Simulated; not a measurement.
Consider YN in the rock salt structure (space group Fm-3m, No. 225).

```
YN
1.0
    0.00000     2.45292     2.45292
    2.45292     0.00000     2.45292
    2.45292     2.45292     0.00000
Y N
1 1
Direct
  0.00000   0.00000   0.00000
  0.50000   0.50000   0.50000
```

Cartesian axes are those of the cell as printed.

Computed with PBE/PAW, without spin-orbit coupling.

For the base:

```
Property                               Value
---------------------  ---------------------
Valence-band top at Γ    0.00, 0.00, 0.00 eV
Valley order           X along ⟨100⟩ 0.21 eV
```

One thing is altered: tensor shear ε_xy = +0.86 % (engineering shear γ = 0.0172), atoms relaxed at fixed cell.

### Question
How does this affect the stress, valence-band top at Γ, energy relative to the base and valley order?

### Answer
The stress (xx, yy, zz, yz, xz, xy; compression positive) comes out as (0.02, 0.02, -0.03, 0.00, 0.00, -2.13) GPa; the valence-band top at Γ (three highest levels, from the VBM) changes from 0.00, 0.00, 0.00 eV to 0.00, -0.04, -0.07 eV; the energy goes up by 1.7 meV/atom; the valley order (the lowest conduction-band minima on the path, energy above the VBM, named in the base's zone) changes from X along ⟨100⟩ 0.21 eV to X along [001] 0.17 eV; X along [100] 0.17 eV.

The levels and masses belong to the bands next to the band gap. The cells carry an imposed strain or load. Stability against distortions was not tested.
